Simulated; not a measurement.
Start of a relaxation of PbTiO3/NaNbO3 cubic perovskite (001) superlattice Na3Nb4Pb5Ti4O24 on PbTiO3, with like interfaces (PbTiO3 and NaNbO3 held in this type, which need not be the stable form; untilted and non-polar, as the cell's symmetry holds it, where a distortion can lie lower):

```
CELL_PARAMETERS angstrom
      3.96653     0.00000     0.00000
      0.00000     3.96653     0.00000
      0.00000     0.00000    31.97000
ATOMIC_POSITIONS crystal
  Pb 0.00000 0.00000 0.00000
  O  0.50000 0.50000 0.00000
  Ti 0.50000 0.50000 0.06204
  O  0.50000 0.00000 0.06204
  O  0.00000 0.50000 0.06204
  Pb 0.00000 0.00000 0.12407
  O  0.50000 0.50000 0.12407
  Ti 0.50000 0.50000 0.18611
  O  0.50000 0.00000 0.18611
  O  0.00000 0.50000 0.18611
  Pb 0.00000 0.00000 0.24814
  O  0.50000 0.50000 0.24814
  Ti 0.50000 0.50000 0.31018
  O  0.50000 0.00000 0.31018
  O  0.00000 0.50000 0.31018
  Pb 0.00000 0.00000 0.37221
  O  0.50000 0.50000 0.37221
  Ti 0.50000 0.50000 0.43425
  O  0.50000 0.00000 0.43425
  O  0.00000 0.50000 0.43425
  Pb 0.00000 0.00000 0.49628
  O  0.50000 0.50000 0.49628
  Nb 0.50000 0.50000 0.55885
  O  0.50000 0.00000 0.55885
  O  0.00000 0.50000 0.55885
  Na 0.00000 0.00000 0.62195
  O  0.50000 0.50000 0.62195
  Nb 0.50000 0.50000 0.68504
  O  0.50000 0.00000 0.68504
  O  0.00000 0.50000 0.68504
  Na 0.00000 0.00000 0.74814
  O  0.50000 0.50000 0.74814
  Nb 0.50000 0.50000 0.81124
  O  0.50000 0.00000 0.81124
  O  0.00000 0.50000 0.81124
  Na 0.00000 0.00000 0.87434
  O  0.50000 0.50000 0.87434
  Nb 0.50000 0.50000 0.93743
  O  0.50000 0.00000 0.93743
  O  0.00000 0.50000 0.93743
```

All values below come from PBE (plane waves to 420 eV, PAW). Scalar-relativistic, without spin–orbit coupling; the runs are not spin-polarised. Its k-point mesh 9×9×1, Fermi–Dirac width 0.05 eV.

Held fixed: cell quantities a, b, angles; free forces relaxed under 0.02 eV/Å.

Q: What does it relax into, and how much energy is released?

A: The energy falls by 0.385 eV, and the end has space group P4/mmm, which the start had and the run cannot lower.

```
CELL_PARAMETERS angstrom
      3.96653     0.00000     0.00000
      0.00000     3.96653     0.00000
      0.00000     0.00000    32.02486
ATOMIC_POSITIONS crystal
  Pb 0.00000 0.00000 0.00345
  O  0.50000 0.50000 0.99949
  Ti 0.50000 0.50000 0.06221
  O  0.50000 0.00000 0.06121
  O  0.00000 0.50000 0.06121
  Pb 0.00000 0.00000 0.12565
  O  0.50000 0.50000 0.12376
  Ti 0.50000 0.50000 0.18624
  O  0.50000 0.00000 0.18584
  O  0.00000 0.50000 0.18584
  Pb 0.00000 0.00000 0.24814
  O  0.50000 0.50000 0.24814
  Ti 0.50000 0.50000 0.31004
  O  0.50000 0.00000 0.31044
  O  0.00000 0.50000 0.31044
  Pb 0.00000 0.00000 0.37063
  O  0.50000 0.50000 0.37252
  Ti 0.50000 0.50000 0.43407
  O  0.50000 0.00000 0.43507
  O  0.00000 0.50000 0.43507
  Pb 0.00000 0.00000 0.49283
  O  0.50000 0.50000 0.49679
  Nb 0.50000 0.50000 0.56226
  O  0.50000 0.00000 0.55987
  O  0.00000 0.50000 0.55987
  Na 0.00000 0.00000 0.62693
  O  0.50000 0.50000 0.62253
  Nb 0.50000 0.50000 0.68637
  O  0.50000 0.00000 0.68526
  O  0.00000 0.50000 0.68526
  Na 0.00000 0.00000 0.74814
  O  0.50000 0.50000 0.74814
  Nb 0.50000 0.50000 0.80991
  O  0.50000 0.00000 0.81102
  O  0.00000 0.50000 0.81102
  Na 0.00000 0.00000 0.86935
  O  0.50000 0.50000 0.87375
  Nb 0.50000 0.50000 0.93403
  O  0.50000 0.00000 0.93641
  O  0.00000 0.50000 0.93641
```
